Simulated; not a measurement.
Worked example: self-consistent single point of AlN (P6_3mc, 4 atoms in the cell) in the unnamed code.

Level of theory: PBE0, default PAW files made with PBE (plane waves; the unnamed code).

```
AlN
1.0
    3.14361     0.00000     0.00000
   -1.57180     2.72244     0.00000
    0.00000     0.00000     5.04104
Al N
2 2
Direct
  0.66667   0.33333   0.49929
  0.33333   0.66667   0.99929
  0.66667   0.33333   0.88071
  0.33333   0.66667   0.38071
```

Reference input (self-consistent single point, DFT, HSE06, plane waves, default PAW files made with PBE): basis.ecutwfc = 420 eV; kpoints.mp_grid.grid = 10 10 5; hamiltonian.xc = hse06; hamiltonian.pseudopotentials = {kind: paw} (the program's default PAW files); scf.occupations.method = gaussian; scf.occupations.width = 0.01 eV. This run's input differs from it in these lines:

Unnamed-code input:
```diff
@@ -16,3 +16,3 @@
 hamiltonian:
-  xc: hse06
+  xc: pbe0
   pseudopotentials:
```

Output (repeated stretches shortened):

```
   [... inner SCF lines left out ...]
SCF 1 stopped early in 2 iterations: F = -1848.497641 eV  dr2 = 2.82e-5
Functional: x = 0.75 pbe(κ = 0.804, μ = 0.2195149727645171) + 0.25 exact, c = pbe(β = 0.06672455060314922)
Exchange kernel: α = 0.2500, full range, Wigner–Seitz truncation, v(0) = 26631.3228 eV·Å³, q-mesh 10×10×5, nearest image of the exchange supercell L = 25.21 Å, …
SCF 2 stopped early in 7 iterations: F = -1849.851393 eV  dr2 = 9.98e-7
hybrid outer 1: dexx = +8.200e-3 eV, tail = 1.00e-5 eV
Exchange kernel: α = 0.2500, full range, Wigner–Seitz truncation, v(0) = 26631.3228 eV·Å³, q-mesh 10×10×5, nearest image of the exchange supercell L = 25.21 Å, …
SCF 3 converged in 3 iterations: F = -1849.851403 eV  dr2 = 2.75e-9
hybrid outer 2: dexx = +1.134e-7 eV, tail = 9.49e-9 eV, Δε = 1.41e-3 eV (about 5.09e-5 eV left of the loop's levels), ΔF = 4.62e-4 eV/Å (tail 2.26e-4)
hybrid SCF converged: 2 outer / 10 inner (+2 warm-up), last move |dexx| = 1.13e-7 eV, tail = 9.49e-9 eV
Stability not checked (fock_operator)
Free energy (F): -1849.851403 eV
Frozen-core exchange: fock
Internal energy: -1849.851403 eV  (E = F + TS)
E sigma→0 (E₀):  -1849.851403 eV
Fermi energy:    8.507743 eV
--- Forces (eV/Å), atoms counted from 1 ---
  atom   1  Al    -0.00000000     0.00000000     0.00102715
  atom   2  Al     0.00000000    -0.00000000     0.00102715
  atom   3  N     -0.00000000     0.00000000    -0.00103531
  atom   4  N      0.00000000    -0.00000000    -0.00103531
--- Stress (GPa, compression-positive) ---
       -7.808650       0.000000       0.000000
        0.000000      -7.808650       0.000000
        0.000000       0.000000      -7.732423
  P = ⅓ Tr σ = -7.7832 GPa (-77.832 kbar)
  The stress holds the Pulay correction. Without it, at fixed plane waves, as pw.x and ABINIT print it: P = -8.1667 GPa
```

The run converged, with 12 iterations in all over 3 SCF loops. Against the reference run the pressure moves little (-7.71 to -7.78 GPa), the largest force stays at 0.001 eV/Å and the gap on the mesh goes from 5.258 to 5.976 eV.

The starting cell comes from a database of computed structures (which also holds hypothetical and non-ambient phases and stackings), without a prior relaxation at this level. Its lattice was rescaled by a random factor within 2.5 % of one. With a pressure of about -8 GPa the cell is away from its equilibrium volume at this level. The unnamed code's pressure includes its estimate of the finite-basis (Pulay) stress.

Cost on one core of a shared machine: roughly 60 s.
